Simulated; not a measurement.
A structure of Ru-slab on ZrB2(0001), Zr-ended-slab (a run towards one local minimum of the spacing) (layers strained to one cell) off equilibrium:

```xyz
37
Lattice="5.4318 0.0000 0.0000 -2.7159 4.7041 0.0000 0.0000 0.0000 34.3340" Properties=species:S:1:pos:R:3 pbc="T T T"
Zr     0.0000     0.0000     9.0000
Zr     0.0000     3.1360     9.0000
Zr     2.7159     1.5680     9.0000
Zr     0.0000     0.0000    12.5200
Zr     0.0000     3.1360    12.5200
Zr     2.7159     1.5680    12.5200
Zr     0.0000     0.0000    16.0400
Zr     0.0000     3.1360    16.0400
Zr     2.7159     1.5680    16.0400
B      0.9053     1.5680    10.7600
B      0.9053     4.7040    10.7600
B     -1.8106     3.1360    10.7600
B     -0.9053     4.7040    10.7600
B      1.8106     3.1360    10.7600
B     -0.9053     1.5680    10.7600
B      0.9053     1.5680    14.2800
B      0.9053     4.7040    14.2800
B     -1.8106     3.1360    14.2800
B     -0.9053     4.7040    14.2800
B      1.8106     3.1360    14.2800
B     -0.9053     1.5680    14.2800
Ru     0.0000     3.1360    18.9290
Ru     1.3579     0.7840    18.9290
Ru     2.7159     3.1360    18.9290
Ru     4.0738     0.7840    18.9290
Ru     1.3579     2.3520    21.0640
Ru     2.7159     0.0000    21.0640
Ru     4.0738     2.3520    21.0640
Ru     5.4318     0.0000    21.0640
Ru     0.0000     3.1360    23.1990
Ru     1.3579     0.7840    23.1990
Ru     2.7159     3.1360    23.1990
Ru     4.0738     0.7840    23.1990
Ru     1.3579     2.3520    25.3340
Ru     2.7159     0.0000    25.3340
Ru     4.0738     2.3520    25.3340
Ru     5.4318     0.0000    25.3340
```

Calculation: PBE+D3(BJ) (plane waves to 420 eV, PAW). Scalar-relativistic, without spin–orbit coupling; the runs are not spin-polarised. Its k-point mesh 7×7×1, Fermi–Dirac width 0.05 eV. A dipole correction is on.

Question: What forces act on the atoms (eV/Å, in the order given)?

Answer: 
```csv
atom,Fx,Fy,Fz
Zr1,0.000,0.000,0.651
Zr2,0.000,0.000,0.626
Zr3,0.000,0.000,0.658
Zr4,0.000,0.000,-0.038
Zr5,0.000,0.000,-0.025
Zr6,0.000,0.000,-0.027
Zr7,0.000,0.000,1.024
Zr8,0.000,0.000,1.171
Zr9,0.000,0.000,0.928
B10,0.001,0.002,-0.306
B11,-0.002,0.000,-0.306
B12,0.001,-0.001,-0.306
B13,0.002,0.000,-0.306
B14,-0.001,-0.001,-0.306
B15,-0.001,0.002,-0.306
B16,0.002,0.001,0.251
B17,-0.002,0.001,0.251
B18,0.000,-0.002,0.251
B19,0.002,0.001,0.251
B20,0.000,-0.002,0.251
B21,-0.002,0.001,0.251
Ru22,0.000,0.000,0.031
Ru23,0.121,0.070,-0.875
Ru24,0.000,-0.140,-0.875
Ru25,-0.121,0.070,-0.875
Ru26,-0.071,0.041,-0.265
Ru27,0.000,-0.082,-0.265
Ru28,0.071,0.041,-0.265
Ru29,0.000,0.000,-0.054
Ru30,0.000,0.000,0.437
Ru31,-0.009,-0.005,0.371
Ru32,0.000,0.011,0.371
Ru33,0.009,-0.005,0.371
Ru34,-0.032,0.018,-0.696
Ru35,0.000,-0.037,-0.696
Ru36,0.032,0.018,-0.696
Ru37,0.000,0.000,-0.662
```
